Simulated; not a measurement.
```yaml
crystal:
  lattice:
    - [-6.41319, 6.41319, 6.41914]
    - [6.40648, -6.40648, 6.40572]
    - [6.41282, 6.40611, -6.41243]
  atoms:
    - { symbol: In, position: [0.01183, 0.26185, 0.75288] }
    - { symbol: In, position: [0.00303, 0.50315, 0.51309] }
    - { symbol: In, position: [0.01038, 0.76194, 0.26323] }
    - { symbol: In, position: [0.25974, 0.99682, 0.74998] }
    - { symbol: In, position: [0.00031, 0.00286, 0.00000] }
    - { symbol: In, position: [0.23731, 0.23749, 0.49934] }
    - { symbol: In, position: [0.25894, 0.50897, 0.24712] }
    - { symbol: In, position: [0.48452, 0.74674, 0.73474] }
    - { symbol: In, position: [0.26675, 0.75311, 0.00000] }
    - { symbol: In, position: [0.48994, 0.99006, 0.48691] }
    - { symbol: In, position: [0.50976, 0.24684, 0.25002] }
    - { symbol: In, position: [0.74715, 0.49871, 0.73677] }
    - { symbol: In, position: [0.49134, 0.48861, 0.00000] }
    - { symbol: In, position: [0.73798, 0.73815, 0.50066] }
    - { symbol: In, position: [0.74978, 0.01200, 0.26526] }
    - { symbol: In, position: [0.73940, 0.25447, 0.00000] }
    - { symbol: As, position: [0.25480, 0.50410, 0.00000] }
    - { symbol: As, position: [0.25004, 0.74989, 0.75004] }
    - { symbol: As, position: [0.25479, 0.00063, 0.50455] }
    - { symbol: As, position: [0.49534, 0.24562, 0.00000] }
    - { symbol: Sb, position: [0.25694, 0.25385, 0.25462] }
    - { symbol: Sb, position: [0.49396, 0.49708, 0.74695] }
    - { symbol: As, position: [0.49602, 0.74978, 0.49556] }
    - { symbol: Sb, position: [0.74217, 0.99929, 0.00000] }
    - { symbol: As, position: [0.50000, 0.99985, 0.24996] }
    - { symbol: Sb, position: [0.74733, 0.24651, 0.74391] }
    - { symbol: As, position: [0.75023, 0.49608, 0.49545] }
    - { symbol: Sb, position: [0.00702, 0.74936, 0.00000] }
    - { symbol: Sb, position: [0.74701, 0.75013, 0.25305] }
    - { symbol: Sb, position: [0.00232, 0.99923, 0.74538] }
    - { symbol: As, position: [0.00046, 0.25422, 0.50444] }
    - { symbol: Sb, position: [0.00342, 0.50259, 0.25609] }
```

The mixing enthalpy is taken against the end members in the zinc blende type, relaxed in the same cell and mesh.

Computed with PBE (plane waves to 420 eV, PAW). Scalar-relativistic, without spin–orbit coupling; with elements this heavy it can move edges by tenths of an eV. Its k-point mesh 3×3×3, Fermi–Dirac width 0.01 eV.

### Question
Give the composition and order of this alloy cell, and its volume, bond lengths, mixing enthalpy and gap.

### Answer
A 32-atom cell of In(As,Sb) started in the zinc blende structure, site fractions As 0.500, Sb 0.500, short-range order -0.08 among the nearest mixed sites (0 is random, a negative value favours unlike neighbours), space group Cm at the end.
The volume per atom is 32.93 Å³ and the In–Sb bonds is 2.849 Å on average, from 2.822 to 2.872 (32). The As–In bonds is 2.707 Å on average, from 2.678 to 2.722 (32), the mixing enthalpy per site of the mixed sublattice is 30 meV and the departure of the mean lattice parameter from Vegard's line comes out as under 0.15 %, inside the noise of the relaxations. The PBE gap over the mesh and listed points off it is closed or nearly so.
